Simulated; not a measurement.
Take GaSe in the beta-GaS type structure (space group P6_3/mmc, No. 194; a = 3.705 Å, c = 15.508 Å) as the base.

All numbers come from PBEsol-D3(BJ) (plane waves to 420 eV, PAW, scalar-relativistic without spin-orbit coupling).

Its layers were stacked in one of the ways listed below and the cell was relaxed. Turns are about the layer normal through the centre of a hexagon, and a₁+a₂ is the long diagonal of the in-plane cell. Results:

```json
[
 {"quantity": "layer repeat distance", "base": "–", "after": "7.75 Å"},
 {"quantity": "band gap", "base": "0.82 eV", "after": "0.82 eV"},
 {"quantity": "gap between layers", "base": "–", "after": "2.98 Å"},
 {"quantity": "gap character (in this cell's own zone, which can be folded)", "base": "indirect, Γ → M", "after": "indirect, Γ → M"},
 {"quantity": "lattice parameter a", "base": "7.001 bohr", "after": "7.001 bohr"}
]
```

### Question
Which stacking was built?
A) two layers a cell, second turned by 180° and shifted by (a₁+a₂)/3, start P6_3/mmc
B) one layer a cell, next layer shifted by [0, 0], start P-6m2
C) two layers a cell, second turned by 180° and shifted by [0, 0], start P6_3/mmc
D) two layers a cell, second turned by 180° and shifted by 2(a₁+a₂)/3, start P6_3/mmc
E) one layer a cell, next layer shifted by (a₁+a₂)/3, start R3m

### Answer
C, two layers a cell, second turned by 180° and shifted by [0, 0], start P6_3/mmc. This is the base's own β stacking, with Se over Ga in neighbouring layers: the run rebuilds the base, so the band gap and the lattice parameter do not change. For comparison, the gap between layers in the other runs: two layers a cell, second turned by 180° and shifted by (a₁+a₂)/3, start P6_3/mmc gives 3.61 Å; one layer a cell, next layer shifted by (a₁+a₂)/3, start R3m gives 2.94 Å; two layers a cell, second turned by 180° and shifted by 2(a₁+a₂)/3, start P6_3/mmc gives 2.89 Å; one layer a cell, next layer shifted by [0, 0], start P-6m2 gives 3.62 Å.

Each relaxation kept the symmetry of its starting cell; stability was not tested. k-point labels follow each cell's own Brillouin zone.

The program is a code for electronic structure.
